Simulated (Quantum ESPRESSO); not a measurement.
Worked example: self-consistent single point of LiBr (Fm-3m, 2 atoms in the cell) in Quantum ESPRESSO.

Method: PBEsol, SSSP 1.1.2 efficiency (PBE) pseudopotentials (plane waves; Quantum ESPRESSO).

```
CELL_PARAMETERS angstrom
     -2.75999     0.00000     2.75999
      0.00000     2.75999     2.75999
     -2.75999     2.75999     0.00000
ATOMIC_POSITIONS crystal
  Li 0.00000 0.00000 0.00000
  Br 0.50000 0.50000 0.50000
```

Reference input (self-consistent single point, DFT, PBE, plane waves, SSSP 1.1.2 efficiency (PBE) pseudopotentials): ecutwfc = 40 Ry; ecutrho = 320 Ry; occupations = smearing; smearing = fermi-dirac; degauss = 0.00147 Ry; potentials = {Li: li_pbe_v1.4.uspp.F.UPF, Br: br_pbe_v1.4.uspp.F.UPF}; K_POINTS = automatic 10 10 10 0 0 0; conv_thr = 1e-08 Ry; mixing_beta = 0.3. This run's input differs from it in these lines:

```diff
@@ -18,2 +18,3 @@
     degauss = 0.00147
+    input_dft = 'pbesol'
 /
```

Output (repeated stretches shortened):

```
     Self-consistent Calculation

     iteration #  1     ecut=    40.00 Ry     beta= 0.30

     Threshold (ethr) on eigenvalues was too large:
     Diagonalizing with lowered threshold

     total energy              =     -61.15558948 Ry
     estimated scf accuracy    <       0.02020626 Ry

     iteration #  2     ecut=    40.00 Ry     beta= 0.30

     total energy              =     -61.15014456 Ry
     estimated scf accuracy    <       0.00817899 Ry

     iteration #  3     ecut=    40.00 Ry     beta= 0.30

     total energy              =     -61.15088260 Ry
     estimated scf accuracy    <       0.00022236 Ry

   [... 6 blocks of this kind left out ...]

     iteration # 10     ecut=    40.00 Ry     beta= 0.30

     total energy              =     -61.15100271 Ry
     estimated scf accuracy    <       0.00000001 Ry

     iteration # 11     ecut=    40.00 Ry     beta= 0.30
     End of self-consistent calculation

     the Fermi energy is     3.7662 ev

!    total energy              =     -61.15100270 Ry
     estimated scf accuracy    <          8.2E-09 Ry
     smearing contrib. (-TS)   =       0.00000000 Ry
     internal energy E=F+TS    =     -61.15100270 Ry

     convergence has been achieved in  11 iterations

     Forces acting on atoms (cartesian axes, Ry/au):

     atom    1 type  1   force =     0.00000000    0.00000000   -0.00000000
     atom    2 type  2   force =     0.00000000   -0.00000000    0.00000000

     Total force =     0.000000     Total SCF correction =     0.000000

          total   stress  (Ry/bohr**3)                   (kbar)     P=      -15.09
  -0.00010259   0.00000000   0.00000000          -15.09        0.00        0.00
   0.00000000  -0.00010259  -0.00000000            0.00      -15.09       -0.00
   0.00000000  -0.00000000  -0.00010259            0.00       -0.00      -15.09

   JOB DONE.
```

The run converged in 11 iterations. Against the reference run the pressure goes from -0.14 to -1.51 GPa and the gap on the mesh goes from 4.890 to 4.710 eV.

The starting cell comes from a database of computed structures (which also holds hypothetical and non-ambient phases and stackings), without a prior relaxation at this level. Its lattice was rescaled by a random factor within 2.5 % of one.
